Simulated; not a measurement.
# (Ga,In)P: Ga3InP4

A 16-atom cell of (Ga,In)P started in the zinc blende structure, site fractions Ga 0.750, In 0.250, short-range order -0.11 in the first shell of the mixed sites (0 is random, a negative value favours unlike neighbours), space group Amm2 at the end, an ordered arrangement that its symmetry holds.

The mixing enthalpy is taken against the end members in the zinc blende type, relaxed in the same cell and mesh.

The numbers are results of PBE (plane waves to 420 eV, PAW), not measurements. Scalar-relativistic, without spin–orbit coupling; PBE gaps are too small against experiment. Its k-point mesh 4×4×4, Fermi–Dirac width 0.01 eV.

volume per atom: 22.22 Å³
Ga–P bonds: 2.408 Å on average, from 2.369 to 2.438 (24)
In–P bonds: 2.520 Å on average, from 2.509 to 2.531 (8)
mixing enthalpy per site of the mixed sublattice: 53 meV
departure of the mean lattice parameter from Vegard's line: under 0.15 %, inside the noise of the relaxations
PBE gap over the mesh and listed points off it: 0.89 eV

```yaml
crystal:
  lattice:
    - [0.00294, 5.61892, 5.63001]
    - [5.61892, 0.00294, 5.63001]
    - [5.62186, 5.62186, 0.00000]
  atoms:
    - { symbol: Ga, position: [0.99985, 0.99985, 0.99984] }
    - { symbol: Ga, position: [0.99985, 0.99985, 0.50046] }
    - { symbol: In, position: [0.00021, 0.50021, 0.99979] }
    - { symbol: Ga, position: [0.00073, 0.50073, 0.49927] }
    - { symbol: In, position: [0.50021, 0.00021, 0.99979] }
    - { symbol: Ga, position: [0.50073, 0.00073, 0.49927] }
    - { symbol: Ga, position: [0.49985, 0.49985, 0.99984] }
    - { symbol: Ga, position: [0.49985, 0.49985, 0.50046] }
    - { symbol: P, position: [0.11406, 0.11406, 0.13594] }
    - { symbol: P, position: [0.12507, 0.12507, 0.62493] }
    - { symbol: P, position: [0.13012, 0.63012, 0.12960] }
    - { symbol: P, position: [0.13012, 0.63012, 0.61016] }
    - { symbol: P, position: [0.63012, 0.13012, 0.12960] }
    - { symbol: P, position: [0.63012, 0.13012, 0.61016] }
    - { symbol: P, position: [0.61406, 0.61406, 0.13594] }
    - { symbol: P, position: [0.62507, 0.62507, 0.62493] }
```
